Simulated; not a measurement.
This concerns the energy change on adding H to slab B from H2 (gas). Reaction: cell B + 1/2 H2 (gas) → cell A. Negative: the products are lower in energy.

Cell A: a sheet of composition MgB2H laid out as a (0001) plane of MgB2 (P6/mmm), 4 atoms, hexagonal cell of 3.08 Å (8.2 Å²), symmetry P6mm, 2.4 Å thick under 16 Å of vacuum, in-plane vectors held at the crystal's; planes from bottom to top: Mg | B2 | H, its two faces unlike (dipole correction applied); added, foreign or displaced atoms, above the top plane: H over the centre of a boron hexagon, just above the B plane, its nearest neighbours the six B atoms round it, with Mg straight below at 2.41 Å; a model cell; against B it holds H more, on a 1×1 surface cell, so every boron hexagon carries an H; spin state with PBE: no moments, k-point mesh 11×11×1.
```xyz
4
Lattice="3.0775 0.0000 0.0000 -1.5387 2.6652 0.0000 0.0000 0.0000 18.6075" Properties=species:S:1:pos:R:3 pbc="T T T"
Mg     0.0000     0.0000     7.9639
B      0.0000     1.7768     9.8391
B      1.5387     0.8884     9.8391
H      0.0000     0.0000    10.3752
```

Cell B: a sheet of composition MgB2 laid out as a (0001) plane of MgB2 (P6/mmm), 3 atoms, hexagonal cell of 3.08 Å (8.2 Å²), symmetry P6mm, 1.6 Å thick under 16 Å of vacuum, in-plane vectors held at the crystal's; planes from bottom to top: Mg | B2, its two faces unlike (dipole correction applied); all atoms within 0.5 Å of the crystal's sites, so no reconstruction; a model cell; spin state with PBE: run without spin, k-point mesh 11×11×1.
```xyz
3
Lattice="3.0775 0.0000 0.0000 -1.5387 2.6652 0.0000 0.0000 0.0000 17.7049" Properties=species:S:1:pos:R:3 pbc="T T T"
Mg     0.0000     0.0000     8.0532
B      0.0000     1.7768     9.6783
B      1.5387     0.8884     9.6783
```

Reference: an isolated H2 molecule (singlet) in a box of 11 × 11 × 13 Å.

Plane-wave PAW calculations with the program, its default PAW set, cutoff 420 eV, 500 eV for r2SCAN. The structures are at rest with PBE, within the held lattices; other levels are single points on them. Neutral cells; Fermi-Dirac smearing of at most 0.05 eV in the solids, energies taken to zero width. The lattices are those relaxed with PBE or held as stated, so at other levels the solids can be strained, which adds to the spread. A dispersion term (D3(BJ), or D4 for r2SCAN) was computed beside these levels and is taken off wherever the name lacks it. Nuclei at rest; no vibrational terms. Values are for these cell sizes. Cell A has symmetry P6mm and got no random move, so less symmetric positions, which may lie lower, weren't tried. Cell B has symmetry P6mm and got no random move, so less symmetric positions, which may lie lower, weren't tried.

Problem. What value does r2SCAN give?

Solution. 1.20 eV, for cell B + 1/2 H2 (gas) → cell A.

Problem. List the value at the remaining levels and say how far they part.

Solution. 
| Level | value (eV) | less r2SCAN |
|---|---|---|
| PBE | 1.03 | -0.17 |

The levels span 0.17 eV, from PBE (1.03) to r2SCAN (1.20).
